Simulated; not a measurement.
Starting structure for the (110) surface of germanium, Ga on one of 2 atoms of the third shell, no caps (bottom of the slab: built like the top, H on every dangling bond, free).

```xyz
16
Lattice="4.0729 0.0000 0.0000 0.0000 5.7600 0.0000 0.0000 0.0000 30.0000" Properties=species:S:1:pos:R:3 pbc="T T T"
Ge     0.0000     0.0000     9.5315
Ge     2.0365     4.3200     9.5315
Ge     2.0365     2.8800    11.5680
Ge     0.0000     1.4400    11.5680
Ge     0.0000     0.0000    13.6044
Ge     2.0365     4.3200    13.6044
Ge     2.0365     2.8800    15.6409
Ge     0.0000     1.4400    15.6409
Ga     0.0000     0.0000    17.6774
Ge     2.0365     4.3200    17.6774
Ge     2.0365     2.8800    19.7138
Ge     0.0000     1.4400    19.7138
Ge     0.0000     0.0000    21.7503
Ge     2.0365     4.3200    21.7503
H      0.0000     0.9064     8.2497
H      2.0365     3.4136     8.2497
```

All values below come from PBE (plane waves to 420 eV, PAW).

Set-up: 16 atoms, 13.5 Å thick at the start with caps and adatoms (thin: gaps and levels are the slab's own); mesh 7x5x1; 0.025 eV smearing; dipole correction on; 2 atoms held, the rest relaxed; start symmetry kept, larger cells not searched; spin-polarised, no spin-orbit, no U. Held atoms (counted from 1): 7, 8.

Which atoms move most when this structure relaxes, how far, and what energy is gained?

the energy falls by 0.34 eV; like top atoms buckled by 0.8 Å. In PBE it lies 0.29 eV a 1x1 cell over the lowest computed structure of the same composition (Ga on one of 2 surface atoms, no caps). Moves over a fifth of the largest (Å, atoms counted from 1):

| atom | Δx | Δy | Δz |
|---|---|---|---|
| Ge13 | 0.00 | -0.28 | -0.48 |
| Ge14 | 0.00 | -0.06 | 0.27 |
| Ge11 | 0.00 | 0.11 | 0.10 |
| Ge12 | 0.00 | 0.12 | -0.06 |

Path of the relaxation:

| step | E − E_final (eV) | largest force component (eV/Å) |
|---|---|---|
| 1 | 0.344 | 0.465 |
| 2 | 0.284 | 0.373 |
| 3 | 0.166 | 0.610 |
| 4 | 0.073 | 0.448 |
| 7 | 0.007 | 0.102 |
| 8 | 0.005 | 0.143 |
| 9 | 0.000 | 0.013 |
| 10 | 0.000 | 0.013 |
